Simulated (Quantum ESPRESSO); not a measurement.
**Short convergence ladders for CdSe (R3m, 2 atoms in the cell)**

```xyz
2
Lattice="2.1497 -1.2411 3.5104 0.0000 2.4823 3.5104 -2.1497 -1.2411 3.5104" Properties=species:S:1:pos:R:3 pbc="T T T"
Cd     0.0000     0.0000     0.0500
Se     0.0000     0.0000     2.6328
```

Base method: LDA (PZ), PSlibrary PAW (LDA) pseudopotentials (plane waves; Quantum ESPRESSO 7.5).

Base settings: ecutwfc = 45 Ry; ecutrho = 540 Ry; occupations = smearing; smearing = fd; degauss = 0.000734986 Ry; potentials = {Cd: Cd.pz-n-kjpaw_psl.1.0.0.UPF, Se: Se.pz-n-kjpaw_psl.1.0.0.UPF}; K_POINTS = automatic 3 3 3 0 0 0; conv_thr = 1e-11 Ry.

The count of work is k-points × plane waves × bands × iterations; it is no time. Core times come from one kind of shared machine, to one figure; runs under 30 s give none.

**The cutoff for other potential files**

Level: DFT, LDA (PZ), plane waves, PSlibrary ultrasoft (LDA, semicore) pseudopotentials.

In this ladder: pseudopotentials = {Cd: Cd.pz-spn-rrkjus_psl.1.0.0.UPF, Se: Se.pz-dn-rrkjus_psl.1.0.0.UPF}. Moved along: ecutrho.

The second cell is the first with its lattice scaled by 0.98.

The mesh stays at the base's, so the ladder's end is converged at best in this setting alone.

Only quantities that move along the ladder and can be compared are tabulated; the gap is left out on so coarse a mesh.

| ecutwfc | free energy less the last step's (meV/atom) | energy of the compressed cell less the first (meV/atom) | pressure (GPa) | largest difference of a force vector from the last step's (eV/Å) | count of work / last | core time / last (rough) |
|---|---|---|---|---|---|---|
| 34 Ry | 7186.77 | 17.89 | -201.48 | 0.020 | 0.12 | – |
| 41 Ry | 1656.82 | -20.94 | -55.12 | 0.006 | 0.14 | – |
| 52 Ry | 205.73 | 4.96 | -6.93 | 0.000 | 0.21 | 0.3 |
| 64 Ry | 72.21 | 7.18 | -1.87 | 0.000 | 0.28 | 0.3 |
| 75 Ry | 42.26 | 7.73 | -1.59 | 0.000 | 0.35 | 0.3 |
| 90 Ry | 17.78 | 7.75 | -1.36 | 0.000 | 0.47 | 0.5 |
| 112 Ry | 4.06 | 7.53 | -1.10 | 0.000 | 0.65 | 0.5 |
| 150 Ry | 0.00 | 7.57 | -1.03 | 0.000 | 1.0 | 1 |

Coarsest ecutwfc that holds the pressure within 0.2 GPa of the last step, with all finer ones: 112 Ry; the step before is off by 0.33 GPa.

Coarsest ecutwfc that holds the forces within 0.01 eV/Å of the last step, with all finer ones: 41 Ry, at 0.14 of the last step's count of work; the step before is off by 0.020 eV/Å.

Coarsest ecutwfc that holds the energy of the compressed cell less the first within 0.2 meV/atom of the last step, with all finer ones: 75 Ry, at 0.35 of the last step's count of work and about 0.3 of the last step's time; the step before is off by 0.40 meV/atom.

At the lowest cutoff the pressure lies 200 GPa under the last step's, the usual sign of Pulay stress in an incomplete plane-wave basis.

**The relaxed cell against the cutoff**

On CdSe (F-43m, 2 atoms in the cell): atoms on their sites.

In this ladder: calculation = vc-relax; tprnfor = default; tstress = default. Moved along: ecutrho.

The mesh stays at the base's, so the ladder's end is converged at best in this setting alone.

Only quantities that move along the ladder and can be compared are tabulated; the gap is left out on so coarse a mesh.

```tsv
ecutwfc	relaxed volume (Å³/atom)	relaxation steps	core time / last (rough)
22 Ry	19.815	4	0.1
27 Ry	23.637	3	0.2
31 Ry	26.086	3	0.2
38 Ry	27.669	3	0.4
45 Ry	27.331	3	0.4
54 Ry	27.543	3	0.6
68 Ry	27.658	3	0.8
90 Ry	27.672	3	1
```

Coarsest ecutwfc that holds the relaxed volume within 0.055 Å³/atom of the last step, with all finer ones: 68 Ry; the step before is off by 0.13 Å³/atom.

At the lowest cutoff the cell relaxes to a volume 28 % smaller than at the highest.

On the base run: the starting cell has typed, rounded lattice constants, without a prior relaxation at this level. Its lattice was rescaled by up to half a per cent. One atom was moved a little off its site on purpose.
